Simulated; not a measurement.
This concerns the energy of one form of SiC over another. The value is E(A) − E(B), in meV per atom.

A: SiC (Fm-3c), 48 atoms in the cell; this is a structure built by hand that this text hasn't matched to a measured one, k-point mesh 4×4×4 on the run's own vectors.
```xyz
48
Lattice="10.1720 0.0000 0.0000 5.0860 8.8092 0.0000 5.0860 2.9364 8.3054" Properties=species:S:1:pos:R:3 pbc="T T T"
C      7.9464     8.3119     0.7033
C     11.1715     4.3011     1.8172
Si     9.2236     7.5031     1.8471
Si    11.1096     2.7192     0.7744
C     12.3976     3.4337     7.6021
Si     9.2343     9.0264     7.5310
Si    11.1204     4.2425     6.4583
C      9.1725     7.4445     6.4882
C      6.9469     5.1649     7.6021
C      8.3111     8.1013     3.4494
Si     8.2859     5.8666     6.4583
Si     6.9721     8.8030     2.3056
C     13.3971     6.5807     0.7033
Si    13.3719     2.9426     5.9998
Si    12.0581     5.8790     1.8471
C     12.0329     3.6443     4.8560
Si     7.9097     3.4840     7.5310
C     11.1715     1.5717     2.3355
C      9.3107     4.2214     6.4882
Si    11.1096     3.1536     3.3783
Si    12.4342     8.2616     0.7744
Si     9.2343     8.5920     4.9271
C     11.0333     7.5243     1.8172
C      9.1725    10.1739     5.9699
Si    12.9957     5.3252     4.9271
Si    11.1096    10.1091     5.9998
C     14.3967     4.5879     5.9699
C     11.1715     8.5986     4.8560
Si     7.3483     6.4204     3.3783
C      9.1725     3.1470     3.4494
C      5.9473     7.1578     2.3355
Si     9.2343     1.6365     2.3056
Si    12.0581     8.0444     3.3783
Si    13.3719     5.1080     7.5310
C     13.3971     8.8890     2.3355
C     12.0329     5.9526     6.4882
Si     8.2859     3.7012     4.9271
C      8.3111     5.7930     1.8172
C      6.9469     2.8566     5.9699
Si     6.9721     6.6376     0.7744
C     13.0324     6.3701     3.4494
Si    11.1096     7.5093     6.4583
Si    14.3096     7.1789     2.3056
C     11.1715     9.0198     7.6021
C      7.3116     5.3755     4.8560
C      9.1725     2.7258     0.7033
Si     6.0344     4.5667     5.9998
Si     9.2343     4.2363     1.8471
```

B: SiC (Pm-3n), 12 atoms in the cell; this is a structure built by hand that this text hasn't matched to a measured one, k-point mesh 6×6×6 on the run's own vectors.
```
CSi
1.0
    5.35709     0.00000     0.00000
    0.00000     5.35709     0.00000
    0.00000     0.00000     5.35709
C Si
6 6
Cartesian
  1.33927   0.00000   2.67854
  4.01782   0.00000   2.67854
  2.67854   1.33927   0.00000
  2.67854   4.01782   0.00000
  0.00000   2.67854   1.33927
  0.00000   2.67854   4.01782
  0.00000   1.33927   2.67854
  0.00000   4.01782   2.67854
  1.33927   2.67854   0.00000
  4.01782   2.67854   0.00000
  2.67854   0.00000   4.01782
  2.67854   0.00000   1.33927
```

Computed with an electronic-structure code (plane waves, PAW), the program's default PAW set, cutoff 420 eV. The structures are at rest with PBE; other levels are single points on them. HSE06 runs on coarser k-point meshes, mended by the PBE difference between the two meshes. Neutral cells; Fermi-Dirac smearing of at most 0.05 eV in the solids, energies taken to zero width. The lattices are those relaxed with PBE, so at other levels the solids can be strained, which adds to the spread. Larger cells are relaxed from a start prepared with the learned potential CHGNet, on a coarser mesh till forces fall under 0.03 eV/Å, which some starts already meet. A dispersion term (D3(BJ), or D4 for r2SCAN) was computed beside these levels and is taken off wherever the name lacks it. Static lattices, no vibrational contributions. The structures are the rest points that the relaxations reached, not proven lowest. No phonons were computed, so the higher form may be unstable once its symmetry is let go.

**Question.** Predict the value from PBE.

**Answer.** 152 meV/atom for A less B, so SiC (Pm-3n) (B) lies lower.

**Question.** List the value at the remaining levels and say how far they part.

**Answer.** 
```
Level  value (meV/atom)  less PBE
-----  ----------------  --------
HSE06               162        10
```

The levels shown span 10 meV/atom, from PBE (152) to HSE06 (162).

The program is a quantum-chemistry and plane-wave code.
